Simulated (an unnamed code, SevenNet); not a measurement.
## How the bulk modulus of cubic perovskite BaHfO3 moves with the method

No measured value is used here.

```json
[
 {"level (code)": "SevenNet-0", "value (GPa)": "162", "cell (Å³/atom)": "14.83"},
 {"level (code)": "LDA (unnamed code)", "value (GPa)": "?", "cell (Å³/atom)": "14.00"},
 {"level (code)": "BLYP (unnamed code)", "value (GPa)": "147", "cell (Å³/atom)": "15.33"},
 {"level (code)": "PBE (unnamed code)", "value (GPa)": "?", "cell (Å³/atom)": "14.88"},
 {"level (code)": "PBEsol (unnamed code)", "value (GPa)": "169", "cell (Å³/atom)": "14.37"},
 {"level (code)": "PBEsol+SOC (unnamed code)", "value (GPa)": "170", "cell (Å³/atom)": "14.36"},
 {"level (code)": "PBE-D3(BJ) (unnamed code)", "value (GPa)": "161", "cell (Å³/atom)": "14.64"},
 {"level (code)": "rVV10 (unnamed code)", "value (GPa)": "?", "cell (Å³/atom)": "15.00"},
 {"level (code)": "r²SCAN (unnamed code)", "value (GPa)": "171", "cell (Å³/atom)": "14.58"},
 {"level (code)": "r²SCAN+SOC (unnamed code)", "value (GPa)": "171", "cell (Å³/atom)": "14.56"},
 {"level (code)": "PBE0 (unnamed code)", "value (GPa)": "171", "cell (Å³/atom)": "14.55"},
 {"level (code)": "Hartree–Fock (unnamed code)", "value (GPa)": "?", "cell (Å³/atom)": "15.01"}
]
```

Problem. What belongs in the gaps?

Solution. 
- LDA (unnamed code), value (GPa): 183
- PBE (unnamed code), value (GPa): 155
- rVV10 (unnamed code), value (GPa): 159
- Hartree–Fock (unnamed code), value (GPa): 174

Density-functional levels without +SOC have no spin–orbit coupling. Each level is taken at its own relaxed cell. Cutoffs and k meshes differ between the levels. The unnamed code's density-functional and Hartree–Fock values are scalar-relativistic unless marked +SOC, with PAW data made under PBE.

Machine-learned potentials (SevenNet-0) are trained on DFT data: a solid inside that data is no test of them.
